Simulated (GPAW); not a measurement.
Input and output of a self-consistent single point for TiPbO3 (P4mm, 5 atoms in the cell) (GPAW).

Level of theory: PBE+U, GPAW PAW datasets PBE (gpaw-data 1.0.1) (plane waves; GPAW).

```xyz
5
Lattice="3.8198 0.0000 0.0000 0.0000 3.8198 0.0000 0.0000 0.0000 4.2199" Properties=species:S:1:pos:R:3 pbc="T T T"
Ti     1.9099     1.9099     2.4581
Pb     0.0000     0.0000     0.5215
O      0.0000     1.9099     2.0853
O      1.9099     0.0000     2.0853
O      1.9099     1.9099     4.2021
```

Reference input (self-consistent single point, DFT PBE, plane waves, GPAW PAW datasets PBE (gpaw-data 1.0.1)): mode = pw; ecut = 950 eV; xc = PBE; kpts = 7 7 6; mesh shift (steps) = 0 0 0; occupations.name = fixed-uniform; nbands = -8; convergence.forces = 0.001 eV/Å; convergence.bands = -6; symmetry.symmorphic = false; symmetry.tolerance = 0.0005; maxiter = 150. This run's input differs from it in these lines:

```diff
@@ -17,2 +17,3 @@
             xc='PBE',
+            setups={'Ti': ':d,1.0'},
             kpts={'size': (7, 7, 6), 'gamma': True},
```

Output (repeated stretches shortened):

```
     iter     time        total  log10-change:
                         energy   eigst   dens  force
iter:   1 --:--:--   -43.105071   +0.38
iter:   2 --:--:--   -41.083291   -0.81  -0.95
iter:   3 --:--:--   -36.920572   -0.18  -1.01
iter:   4 --:--:--   -37.107934   -1.41  -1.40
iter:   5 --:--:--   -37.065856   -1.18  -1.36
iter:   6 --:--:--   -36.812020   -1.08  -1.54
iter:   7 --:--:--   -36.726803   -2.15  -1.86
iter:   8 --:--:--   -36.787419   -2.36  -2.07
iter:   9 --:--:--   -36.722501   -1.57  -2.01
iter:  10 --:--:--   -36.708971   -2.95  -2.45
iter:  11 --:--:--   -36.707966c  -4.17  -2.82
iter:  12 --:--:--   -36.708077c  -4.74  -2.86
iter:  13 --:--:--   -36.707241c  -3.37  -2.94
iter:  14 --:--:--   -36.707262c  -4.02  -3.04
iter:  15 --:--:--   -36.707012c  -4.88  -3.15
iter:  16 --:--:--   -36.706991c  -4.79  -3.27
iter:  17 --:--:--   -36.707094c  -4.77  -3.33
iter:  18 --:--:--   -36.707004c  -4.91  -3.43
iter:  19 --:--:--   -36.707004c  -6.38  -4.10c
iter:  20 --:--:--   -36.707006c  -5.99  -4.16c
iter:  21 --:--:--   -36.707002c  -6.25  -4.13c
iter:  22 --:--:--   -36.707002c  -7.58c -4.85c
iter:  23 --:--:--   -36.707002c  -8.02c -4.88c -2.66
iter:  24 --:--:--   -36.707002c  -7.62c -4.92c -3.02c
Converged after 24 iterations.

Dipole moment: (-0.000000, -0.000000, -6.469099) |e|*Ang

Energy contributions relative to reference atoms: (reference = -596621.034549)

Kinetic:        +64.984579
Potential:      -67.060028
External:        +0.000000
XC:             -35.345878
Entropy (-ST):   +0.000000
Local:           +0.714326
SIC:             +0.000000
--------------------------
Free energy:    -36.707002
Extrapolated:   -36.707002

Showing only first 2 kpts
 Kpt  Band  Eigenvalues  Occupancy
  0    20      5.77177    2.00000
  0    21      5.77177    2.00000
  0    22      9.27068    0.00000
  0    23     10.56465    0.00000

  1    20      5.80631    2.00000
  1    21      5.80631    2.00000
  1    22      9.26906    0.00000
  1    23     10.72450    0.00000

Fermi level: 8.24964

Gap: 2.029 eV
Transition (v -> c):
   [... lines left out ...]
Direct gap: 2.549 eV
   [... lines left out ...]

Forces in eV/Ang:
  0 Ti    0.00000    0.00000   -0.55158
  1 Pb   -0.00000    0.00000   -0.36712
  2 O     0.00000    0.00000   -0.04090
  3 O     0.00000    0.00000   -0.04090
  4 O     0.00000    0.00000    1.00444

Stress tensor:
    -0.084942     0.000000    -0.000000
     0.000000    -0.084942     0.000000
    -0.000000     0.000000    -0.083212
Stress (GPa, Voigt): [-13.6092 -13.6092 -13.332    0.      -0.       0.    ]
```

The run converged in 24 iterations. GPAW prints stress with tension positive. Against the reference run the largest force goes from 0.806 to 1.004 eV/Å and the gap on the mesh goes from 1.857 to 2.029 eV.

The starting cell comes from a database of computed structures (which also holds hypothetical and non-ambient phases and stackings), without a prior relaxation at this level. Its lattice was rescaled by a random factor within 2.5 % of one. Spin-orbit coupling is off. Spin polarisation is off. The U value (1 eV on Ti d) is a test value; Ti is formally d0 here. Forces in this geometry exceed 1 eV/Å.

Cost on one core of a shared machine: roughly 2 min.
